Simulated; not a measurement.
A relaxation of the atoms of NbN (NiAs-type cell, P6_3/mmc, lowered to P3m1 at the start by moving one atom; 4 atoms in the cell) with the program.

Computed with LDA (PW92), default PAW files made with PBE (plane waves).

The change in words: one atom moved by 0.15 angstrom; relax: default → atoms; relax.f_tol: default → 0.02 eV/Å. Reference geometry:
```xyz
4
Lattice="2.9605 0.0000 0.0000 -1.4803 2.5639 0.0000 0.0000 0.0000 5.9159" Properties=species:S:1:pos:R:3 pbc="T T T"
Nb     0.0000     0.0000     2.9579
Nb     0.0000     0.0000     0.0000
N      1.4803     0.8546     1.4790
N      0.0000     1.7093     4.4369
```

Reference input (self-consistent single point, DFT, LDA (PW92), plane waves, default PAW files made with PBE): basis.ecutwfc = 30.9 Ry; kpoints.mp_grid.grid = 13 13 6; hamiltonian.xc = lda; hamiltonian.pseudopotentials = {kind: paw} (the program's default PAW files); scf.occupations.method = fermi_dirac; scf.occupations.width = 0.0073 Ry. This run's input differs from it in these lines:

```diff
@@ -6,3 +6,3 @@
   atoms:
-    - { symbol: Nb, position_ang: [0.000000, 0.000000, 2.957943] }
+    - { symbol: Nb, position_ang: [0.000000, 0.000000, 3.107940] }
     - { symbol: Nb, position_ang: [0.000000, 0.000000, 0.000000] }
@@ -19,2 +19,4 @@
   occupations: { method: fermi_dirac, width: 0.0073 Ry }
+relax:
+  f_tol: 0.02
 output:
```

Log, with long lists cut:

```
   [... SCF lines of the steps left out ...]
relax step   1: F+E_penalty+E_count = -9637.43204128 eV  Δ(F+E_penalty+E_count) = +0.000e0 eV  max|allowed force component| = 3.322e0 eV/Å  Δτ_max = 0.0000 Å  (6 SCF iters, dr2 threshold 1.00e-5 eV, accepted)
relax step   2: F+E_penalty+E_count = -9637.58666540 eV  Δ(F+E_penalty+E_count) = -1.546e-1 eV  max|allowed force component| = 1.952e0 eV/Å  Δτ_max = 0.1352 Å  (7 SCF iters, dr2 threshold 1.00e-4 eV, accepted)
relax step   3: F+E_penalty+E_count = -9637.66409861 eV  Δ(F+E_penalty+E_count) = -7.743e-2 eV  max|allowed force component| = 3.936e-1 eV/Å  Δτ_max = 0.0457 Å  (6 SCF iters, dr2 threshold 1.00e-4 eV, accepted)
relax step   4: F+E_penalty+E_count = -9637.67801811 eV  Δ(F+E_penalty+E_count) = -1.392e-2 eV  max|allowed force component| = 1.022e-2 eV/Å  Δτ_max = 0.0262 Å  (6 SCF iters, dr2 threshold 9.68e-6 eV, accepted)
relax step   5: F+E_penalty+E_count = -9637.67801813 eV  Δ(F+E_penalty+E_count) = -1.412e-8 eV  max|allowed force component| = 1.022e-2 eV/Å  Δτ_max = 0.0000 Å  (6 SCF iters, accepted)
the relaxation is at rest under the 6 symmetry operations that the run kept from its start: a minimum is not shown …
Stability not checked: this state was not tested for a lower state beside it, because too few of the mixer's solves of this state at the end of the SCF gave a …
Free energy (F): -9637.678018 eV
Internal energy: -9637.635799 eV  (E = F + TS)
E sigma→0 (E₀):  -9637.656908 eV
Entropy (-TS):   -0.042219 eV (-10.555 meV/atom)
Fermi energy:    17.995067 eV
--- Forces (eV/Å), atoms counted from 1 ---
  atom   1  Nb     0.00000000    -0.00000000    -0.00047516
   [... lines left out ...]
  atoms:
    - { symbol: Nb, position: [8.111168344766821e-19, -8.111171084531404e-19, 0.506357137200409] }
    - { symbol: Nb, position: [-2.722019982399805e-19, 2.722020901835031e-19, 0.006375489753539425] }
    - { symbol: N, position: [0.6666666666666667, 0.3333333333333333, 0.2562062323090425] }
    - { symbol: N, position: [0.33333333333333337, 0.6666666666666666, 0.756416180600022] }
```

The run converged.  The full log also holds: “iter 5 did not close the SCF: its close was put off for the readings that it lacked (scf_convergence_deferred on its scf_iter line)”. The full log also holds: “iter 5 did not close the SCF: its close was put off for the readings that it lacked (scf_convergence_deferred on its scf_iter line)”.

Summary of the result:
```
Item                                                    Result
-----------------------------------------------  -------------
Free energy E − TS (on the zero of these files)  -9637.6780 eV
Fermi level (on the code's own zero)                  18.00 eV
Pressure                                            -21.37 GPa
Largest force (vector length)                       0.010 eV/Å
Relaxation steps                                             5
```

The starting cell comes from a database of computed structures (which also holds hypothetical and non-ambient phases and stackings), without a prior relaxation at this level. Its lattice was rescaled by up to half a per cent. For this run, on top of that: one atom moved by 0.15 angstrom. Spin polarisation is off. The relaxation keeps the symmetry of its start, so its end need not be a minimum. The program's pressure includes its estimate of the finite-basis (Pulay) stress.

Cost on one core of a shared machine: roughly 50 s.

Keys are those of the program.
